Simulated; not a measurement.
Start from CsSnBr3 in the cubic perovskite structure (space group Pm-3m, No. 221; a = 5.764 Å).

The change: a hydrostatic pressure of 7 GPa.

Levels (PAW): PBEsol (420 eV, without spin-orbit coupling); PBEsol+SOC (420 eV, noncollinear with spin-orbit coupling).

The geometry is relaxed with PBEsol.

- PBEsol band gap: zero
- PBEsol pressure: 7.0 GPa

Q: What does PBEsol+SOC give at this geometry for the band gap and pressure?

A: The band gap changes from zero to 0.37 eV; the pressure is nearly the same (7.0 GPa against 6.9 GPa).

Single points use the geometry relaxed with PBEsol. The spin-orbit shifts are approximate. Load acts through the strain it causes; cell and atoms are relaxed under it. No phonon test of stability was made. Competing high-pressure phases were not computed. The runs without spin-orbit coupling are not spin-polarised. Many cubic perovskites are stable only at high temperature; tilts and polar distortions were not tested. A zero or small gap of CsSnBr3 can be the functional's error rather than a property of the material.
